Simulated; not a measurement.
**ZnSiP2, pressure series**

Consider ZnSiP$_{2}$ in the chalcopyrite structure (space group I-42d, No. 122).

```yaml
crystal:
  lattice:
    - [-2.67654, 2.67654, 5.22259]
    - [2.67654, -2.67654, 5.22259]
    - [2.67654, 2.67654, -5.22259]
  atoms:
    - { symbol: Zn, position: [0.00000, 0.00000, 0.00000] }
    - { symbol: Zn, position: [0.75000, 0.25000, 0.50000] }
    - { symbol: Si, position: [0.50000, 0.50000, 0.00000] }
    - { symbol: Si, position: [0.25000, 0.75000, 0.50000] }
    - { symbol: P, position: [0.87500, 0.86045, 0.48545] }
    - { symbol: P, position: [0.13955, 0.62500, 0.01455] }
    - { symbol: P, position: [0.37500, 0.38955, 0.51455] }
    - { symbol: P, position: [0.61045, 0.12500, 0.98545] }
```

Cell and atoms are relaxed at each pressure.

All numbers come from PBEsol (PAW; 420 eV plane waves; no SOC).

```json
[
 {"variant": "base", "volume per atom": "18.71 Å³", "electron mass": "1.4 mₑ along c, 0.25 mₑ across (at Γ)"},
 {"variant": "pressure −2 GPa", "volume per atom": "19.13 Å³", "electron mass": "1.4 mₑ along c, 0.25 mₑ across (at Γ)"},
 {"variant": "pressure −1 GPa", "volume per atom": "18.91 Å³", "electron mass": "1.4 mₑ along c, 0.25 mₑ across (at Γ)"},
 {"variant": "pressure 0.9 GPa", "volume per atom": "18.53 Å³", "electron mass": "1.4 mₑ along c, 0.25 mₑ across (at Γ)"},
 {"variant": "pressure 2.1 GPa", "volume per atom": "18.31 Å³", "electron mass": "1.4 mₑ along c, 0.24 mₑ across (at Γ)"},
 {"variant": "pressure 4.5 GPa", "volume per atom": "17.90 Å³", "electron mass": "1.3 mₑ along c, 0.24 mₑ across (at Γ)"},
 {"variant": "pressure 9 GPa", "volume per atom": "17.25 Å³", "electron mass": "1.3 mₑ along c, 0.23 mₑ across (at Γ)"},
 {"variant": "pressure 15 GPa", "volume per atom": "(withheld)", "electron mass": "1.3 mₑ along c, 0.23 mₑ across (at Γ)"},
 {"variant": "pressure 22.5 GPa", "volume per atom": "15.81 Å³", "electron mass": "1.4 mₑ along c, 0.23 mₑ across (at Γ)"},
 {"variant": "pressure 30 GPa", "volume per atom": "15.22 Å³", "electron mass": "1.3 mₑ along c, 0.22 mₑ across (at Γ)"}
]
```

Q: Fill in the withheld entries from the trend.

A: 
- pressure 15 GPa, volume per atom: 16.54 Å³

The levels and masses belong to the bands next to the band gap. Load acts through the strain it causes; cell and atoms are relaxed under it. Effective masses come from finite differences of ±0.01 Å⁻¹. No phonon test of stability was made. No other phases were tried under pressure.
